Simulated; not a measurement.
The reference is Tl3VSe4 (space group I-43m, No. 217; a = 7.660 Å; a cell from a computed database, its experimental status unchecked). Axes: x, y, z lie along the cube axes.

Level of theory: PBEsol, spin-orbit coupling left out.

Modification: uniaxial strain ε_xx = −4.26 %, all other strain components held at zero; the atoms relax in the strained cell.

Stress of the strained cell less that of the base (GPa, compression positive):
```
   2.57    0.00    0.00
   0.00    0.73    0.00
   0.00    0.00    0.73
```

Problem. Which secant stiffness values (nonlinear terms included at this strain) does this give?

Solution. −Δσ_ii/ε with ε = -0.0426: C11 ≈ 60 GPa, C12 ≈ 17 GPa and C13 ≈ 17 GPa.

As a check, the harmonic strain energy −½ V₀ Δσ:ε is 9.6 meV/atom; the computed energy rise is 9.1 meV/atom.

Stability against distortions was not tested. Seeded moments were not kept for the base. The final runs are not spin-polarised.
